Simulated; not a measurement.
Results of LDA (PAW) for WB (Cmcm, No. 63; CrB type, the high-temperature phase).

Run with plane-wave cutoff 520 eV, 20×20×20 k mesh, Fermi–Dirac smearing of width 0.069 eV, no spin polarisation, scalar-relativistic PAW data made under PBE.

Computed at the level's own relaxed cell.

```
WB
1.0
    1.56723    -4.20376     0.00000
    1.56723     4.20376     0.00000
    0.00000     0.00000     3.06170
B W
2 2
Cartesian
  1.56723  -0.51176   2.29627
  1.56723   0.51176   0.76542
  1.56723  -2.98608   2.29627
  1.56723   2.98608   0.76542
```

Q: Give the elastic tensor (Voigt notation, GPa, ions relaxed, in the Cartesian axes of the cell as printed).

A: 
```
  587.7   281.1   238.7     0.0     0.0     0.0
  281.1   574.0   273.1     0.0     0.0     0.0
  238.7   273.1   606.9     0.0     0.0     0.0
    0.0     0.0     0.0   226.8     0.0     0.0
    0.0     0.0     0.0     0.0   271.1     0.0
    0.0     0.0     0.0     0.0     0.0   248.1
```

Note: the relaxation could not lower the start's symmetry, so the cell can be a saddle point above a distorted one.

Spin–orbit coupling is not included.

Static lattice: no zero-point or thermal effects.
